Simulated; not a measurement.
# PbSe, carrier doping

Take PbSe in the rock salt structure (space group Fm-3m, No. 225) as the base.

```cif
data_PbSe
_chemical_formula_sum 'Se1 Pb1'
_space_group_name_H-M_alt 'P 1'
_space_group_IT_number 1
_cell_length_a 4.39655
_cell_length_b 4.39655
_cell_length_c 4.39655
_cell_angle_alpha 60.000
_cell_angle_beta 60.000
_cell_angle_gamma 60.000
loop_
_space_group_symop_operation_xyz
  'x, y, z'
loop_
_atom_site_label
_atom_site_type_symbol
_atom_site_fract_x
_atom_site_fract_y
_atom_site_fract_z
_atom_site_occupancy
Se1 Se 0.00000 0.00000 0.00000 1
Pb1 Pb 0.50000 0.50000 0.50000 1
```

Carriers are added at fixed cell with a uniform background; the Fermi–Dirac width is that of 300 K.

Levels (PAW, earlier PAW set): PBE (420 eV, no spin-orbit coupling); r2SCAN (500 eV, spin-orbit coupling left out).

The base cell above is that of PBE; each level relaxes its own structures.

Notes on the quantities. Fermi level from band edge: Fermi level relative to the doped band's edge (positive inside the band; to 0.05 eV).

```csv
case,"Fermi level from band edge, PBE","Fermi level from band edge, r2SCAN"
electrons 5.0×10^20 cm⁻³,+0.40 eV,+0.40 eV
electrons 7.0×10^20 cm⁻³,+0.45 eV,+0.45 eV
electrons 1.0×10^21 cm⁻³,+0.50 eV,+0.50 eV
electrons 2.0×10^21 cm⁻³,+0.70 eV,+0.70 eV
holes 5.0×10^20 cm⁻³,+0.30 eV,+0.35 eV
holes 7.0×10^20 cm⁻³,+0.35 eV,+0.40 eV
holes 1.0×10^21 cm⁻³,+0.35 eV,+0.40 eV
holes 2.0×10^21 cm⁻³,+0.45 eV,+0.50 eV
```

The two levels differ by at most about 0.05 eV. Near ties aside, they put the cases in the same order.

Charged cell with a jellium background: band edges are those of the host's band count, energies are not comparable with the neutral cell, and many-body gap narrowing is missing. Whether these cells are dynamically stable was not tested.
